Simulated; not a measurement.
The reference is K in the bcc (W type) structure (space group Im-3m, No. 229).

```xyz
1
Lattice="-2.6721 2.6721 2.6721 2.6721 -2.6721 2.6721 2.6721 2.6721 -2.6721" Properties=species:S:1:pos:R:3 pbc="T T T"
K      0.0000     0.0000     0.0000
```

The other end (x = 1) is Li in the bcc (W type) structure (space group Im-3m, No. 229): 21.03 Å³/atom, gap zero.

All numbers come from r2SCAN (PAW; 500 eV plane waves; no SOC).

For the base:

| Item | Value |
|---|---|
| Volume per atom | 76.31 Å³ |

It is then changed as follows: Li replaces 33.3 % of the K, ordered in a cell of 3 atoms (starting symmetry I4/mmm) and fully relaxed.

Starting cell:

```xyz
3
Lattice="0.0000 -4.8738 0.0000 0.0000 0.0000 -4.8738 7.3106 2.4369 2.4369" Properties=species:S:1:pos:R:3 pbc="T T T"
Li     0.0000     0.0000     0.0000
K      4.8738     0.0000     0.0000
K      2.4369    -2.4369    -2.4369
```

### Question
How does this affect the mixing energy and volume per atom?

### Answer
The mixing energy comes out as +0.11 eV/atom (to 0.01 eV only: unlike meshes or grids); the volume per atom falls by 19.616 Å³, from 76.31 Å³ to 56.70 Å³.

These are small ordered cells, not random alloys; other orderings at the same x differ. Whether these cells are dynamically stable was not tested.
